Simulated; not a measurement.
A stack in vacuum: TiSe2 (1×1) on PtS2 (1×1), started at parallel, no shift (PtS2 octahedral (1T); TiSe2 octahedral (1T); facing atoms over hollows or bridges; layers strained to one cell).

These are PBE+D3(BJ) (plane waves to 420 eV, PAW) values and carry that method's errors. No spin–orbit coupling; the runs are not spin-polarised. TiSe2 is a semimetal here and acts as the metal contact to PtS2; the 1×1 cell leaves out its 2×2 charge-density wave. Its k-point mesh 15×15×1, Fermi–Dirac width 0.05 eV. A dipole correction is on.

Problem. Predict its spacing, binding and band alignment.

Solution. The gap between facing atomic planes is 2.64 Å. The step of the vacuum level across the stack (top less bottom) is -0.03 eV and the in-plane strain of TiSe2 against the same sheet relaxed alone comes out as +1.7 %. The interaction energy of the frozen layers is -32.4 meV/Å² and the interaction energy without the D3 term at this geometry is +6.3 meV/Å². The work functions of the lower and upper faces is 5.43 and 5.40 eV. The estimate of the barrier from a rigid shift of the sheet's edges is withheld, since binding this strong or this close can mix the sheet's bands with the metal's, the work function of the isolated TiSe2 layer, on the side that faces PtS2 in the stack, is 5.32 eV and the electron barrier into PtS2 by the Schottky–Mott rule, from the layers frozen as in the stack comes out as 0.82 eV.
